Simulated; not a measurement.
Input and output of a relaxation of the atoms for a (100) slab of NbAs (cut from a parent of space group no. 109; 16 atoms in the cell).

Method of the run: PBEsol, PAW files made with PBE (plane waves).

The change in words: atoms moved at random; relax: default → atoms; relax.f_tol: default → 0.1 eV/Å. Reference geometry:
```yaml
crystal:
  lattice:
    - [3.50121, 0.00000, 0.00000]
    - [0.00000, 11.92816, 0.00000]
    - [0.00000, 0.00000, 17.19980]
  atoms:
    - { symbol: Nb, position: [0.50000, 0.99972, 0.34884] }
    - { symbol: Nb, position: [0.00000, 0.24972, 0.34884] }
    - { symbol: Nb, position: [0.00000, 0.49972, 0.44962] }
    - { symbol: Nb, position: [0.50000, 0.74972, 0.44962] }
    - { symbol: Nb, position: [0.50000, 0.99972, 0.55038] }
    - { symbol: Nb, position: [0.00000, 0.24972, 0.55038] }
    - { symbol: Nb, position: [0.00000, 0.49972, 0.65116] }
    - { symbol: Nb, position: [0.50000, 0.74972, 0.65116] }
    - { symbol: As, position: [0.00000, 0.91728, 0.44962] }
    - { symbol: As, position: [0.50000, 0.16728, 0.44962] }
    - { symbol: As, position: [0.50000, 0.41728, 0.34884] }
    - { symbol: As, position: [0.00000, 0.66728, 0.34884] }
    - { symbol: As, position: [0.00000, 0.91728, 0.65116] }
    - { symbol: As, position: [0.50000, 0.16728, 0.65116] }
    - { symbol: As, position: [0.50000, 0.41728, 0.55038] }
    - { symbol: As, position: [0.00000, 0.66728, 0.55038] }
```

Reference input (self-consistent single point, DFT, PBEsol, plane waves, PAW files made with PBE): basis.ecutwfc = 420 eV; kpoints.mp_grid.grid = 9 3 1; hamiltonian.xc = pbesol; hamiltonian.pseudopotentials = {kind: paw} (the program's default PAW files); scf.occupations.method = methfessel_paxton; scf.occupations.width = 0.1 eV. This run's input differs from it in these lines:

Input:
```diff
@@ -6,18 +6,18 @@
   atoms:
-    - { symbol: Nb, position: [0.50000000, 0.99972000, 0.34884100] }
-    - { symbol: Nb, position: [0.00000000, 0.24972000, 0.34884100] }
-    - { symbol: Nb, position: [0.00000000, 0.49972000, 0.44961600] }
-    - { symbol: Nb, position: [0.50000000, 0.74972000, 0.44961600] }
-    - { symbol: Nb, position: [0.50000000, 0.99972000, 0.55038400] }
-    - { symbol: Nb, position: [0.00000000, 0.24972000, 0.55038400] }
-    - { symbol: Nb, position: [0.00000000, 0.49972000, 0.65115900] }
-    - { symbol: Nb, position: [0.50000000, 0.74972000, 0.65115900] }
-    - { symbol: As, position: [0.00000000, 0.91728000, 0.44961600] }
-    - { symbol: As, position: [0.50000000, 0.16728000, 0.44961600] }
-    - { symbol: As, position: [0.50000000, 0.41728000, 0.34884100] }
-    - { symbol: As, position: [0.00000000, 0.66728000, 0.34884100] }
-    - { symbol: As, position: [0.00000000, 0.91728000, 0.65115900] }
-    - { symbol: As, position: [0.50000000, 0.16728000, 0.65115900] }
-    - { symbol: As, position: [0.50000000, 0.41728000, 0.55038400] }
-    - { symbol: As, position: [0.00000000, 0.66728000, 0.55038400] }
+    - { symbol: Nb, position: [0.49378300, 1.00224800, 0.34847700] }
+    - { symbol: Nb, position: [-0.00502100, 0.25032200, 0.34827700] }
+    - { symbol: Nb, position: [0.00015100, 0.49754100, 0.44797000] }
+    - { symbol: Nb, position: [0.50228100, 0.75069800, 0.45008300] }
+    - { symbol: Nb, position: [0.49665000, 0.99971100, 0.54861000] }
+    - { symbol: Nb, position: [0.01252500, 0.24831100, 0.55106200] }
+    - { symbol: Nb, position: [-0.00052200, 0.49831300, 0.65093600] }
+    - { symbol: Nb, position: [0.50154800, 0.75265500, 0.65287300] }
+    - { symbol: As, position: [-0.00425500, 0.91730600, 0.44887000] }
+    - { symbol: As, position: [0.49563800, 0.16839400, 0.44859400] }
+    - { symbol: As, position: [0.50051000, 0.41488100, 0.34946200] }
+    - { symbol: As, position: [0.00883800, 0.66584000, 0.35092300] }
+    - { symbol: As, position: [-0.00196500, 0.91724800, 0.65149300] }
+    - { symbol: As, position: [0.50513500, 0.16797600, 0.65239200] }
+    - { symbol: As, position: [0.49701000, 0.41610900, 0.55017100] }
+    - { symbol: As, position: [-0.00230600, 0.66844700, 0.54980700] }
 basis:
@@ -31,2 +31,4 @@
   occupations: { method: methfessel_paxton, width: 0.1 }
+relax:
+  f_tol: 0.1
 output:
```

The program printed (abridged):

```
   [... SCF lines of the steps left out ...]
relax step   1: F+E_penalty+E_count = -74465.49174657 eV  Δ(F+E_penalty+E_count) = +0.000e0 eV  max|allowed force component| = 1.749e0 eV/Å  Δτ_max = 0.0000 Å  (9 SCF iters, dr2 threshold 1.00e-4 eV, accepted)
relax step   2: F+E_penalty+E_count = -74466.48848638 eV  Δ(F+E_penalty+E_count) = -9.967e-1 eV  max|allowed force component| = 1.038e0 eV/Å  Δτ_max = 0.1949 Å  (6 SCF iters, dr2 threshold 1.00e-4 eV, accepted)
relax step   3: F+E_penalty+E_count = -74466.84548811 eV  Δ(F+E_penalty+E_count) = -3.570e-1 eV  max|allowed force component| = 8.702e-1 eV/Å  Δτ_max = 0.1586 Å  (6 SCF iters, dr2 threshold 6.74e-5 eV, accepted)
relax step   4: F+E_penalty+E_count = -74467.25772030 eV  Δ(F+E_penalty+E_count) = -4.122e-1 eV  max|allowed force component| = 2.949e-1 eV/Å  Δτ_max = 0.1959 Å  (6 SCF iters, dr2 threshold 1.00e-4 eV, accepted)
relax step   5: F+E_penalty+E_count = -74467.29268667 eV  Δ(F+E_penalty+E_count) = -3.497e-2 eV  max|allowed force component| = 1.776e-1 eV/Å  Δτ_max = 0.1253 Å  (9 SCF iters, accepted)
relax step   6: F+E_penalty+E_count = -74467.31060933 eV  Δ(F+E_penalty+E_count) = -1.792e-2 eV  max|allowed force component| = 7.646e-2 eV/Å  Δτ_max = 0.0475 Å  (8 SCF iters, accepted)
Stability not checked (fill_not_monotonic)
Free energy (F): -74467.310609 eV
Internal energy: -74467.313034 eV  (E = F + TS)
E sigma→0 (E₀):  -74467.311216 eV
Entropy (-TS):   0.002425 eV (0.152 meV/atom)
Fermi energy:    3.409148 eV
--- Forces (eV/Å), atoms counted from 1 ---
  atom   1  Nb     0.00217212    -0.01134448    -0.04074360
  atom   2  Nb    -0.00034606     0.00161232     0.02725685
  atom   3  Nb    -0.00340141     0.01026147     0.01556743
  atom   4  Nb    -0.00236539     0.02653507    -0.07646010
  atom   5  Nb    -0.00190271     0.01381136    -0.00786025
  atom   6  Nb     0.00043537     0.01488440     0.06358625
   [... lines left out ...]
    - { symbol: As, position: [4.2113701160280114e-7, 0.8911492390698946, 0.6470724906092471] }
    - { symbol: As, position: [0.5001792781465051, 0.15568027845956514, 0.6567241690401743] }
    - { symbol: As, position: [0.4999305425387079, 0.42898590737080705, 0.5524260537633199] }
    - { symbol: As, position: [0.00011076150007486424, 0.6735446142390049, 0.5270926292275991] }
```

The run converged. 

Summary of the result:
```
Property                                                 Result
-----------------------------------------------  --------------
Free energy E − TS (on the zero of these files)  -74467.3106 eV
Fermi level (on the code's own zero)                    3.41 eV
Pressure averaged over the cell with its vacuum       -2.19 GPa
Largest force (vector length)                        0.081 eV/Å
Relaxation steps                                              6
```

The starting cell comes from a database of computed structures (which also holds hypothetical and non-ambient phases and stackings), without a prior relaxation at this level. The slab is cut from that crystal, and its faces start unrelaxed. Its lattice was rescaled in the plane by a random factor within 2.5 % of one. For this run, on top of that: atoms moved at random. Spin polarisation is off. The two faces of the cut are equivalent by symmetry before the atoms are moved at random; the random moves break that symmetry. No dipole correction was used.

Cost on one core of a shared machine: roughly 9 min.
